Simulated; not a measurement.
Take Lu in the hcp (Mg type) structure (space group P6_3/mmc, No. 194; relaxed with 0.1 eV smearing) as the base.

```xyz
2
Lattice="3.5061 0.0000 0.0000 -1.7531 3.0364 0.0000 0.0000 0.0000 5.4821" Properties=species:S:1:pos:R:3 pbc="T T T"
Lu     0.0000     2.0243     4.1116
Lu     1.7531     1.0121     1.3705
```

Cartesian axes are those of the cell as printed.

The values are results of PBE (plane waves to 420 eV, PAW, without spin-orbit coupling), earlier PAW set, not measurements.

Base values:

```
Quantity                         Value
-----------------------------  -------
Shortest interatomic distance  3.407 Å
```

The change: biaxial strain −3.15 %, plane normal [001], relaxed out of plane (Cartesian); in-plane vectors clamped, the third vector and the atoms free.

### Question
Predict the new in-plane stress.

### Answer
The mean in-plane stress (compression positive) comes out as +3.7 GPa.

### Question
What does the calculation give for the shortest interatomic distance after the change?

### Answer
The shortest interatomic distance decreases by 0.0118 Å, from 3.407 Å to 3.396 Å.

### Question
How does this affect the out-of-plane strain?

### Answer
The out-of-plane strain amounts to +1.67 %.

Stability against distortions was not tested.

The program is an electronic-structure code.
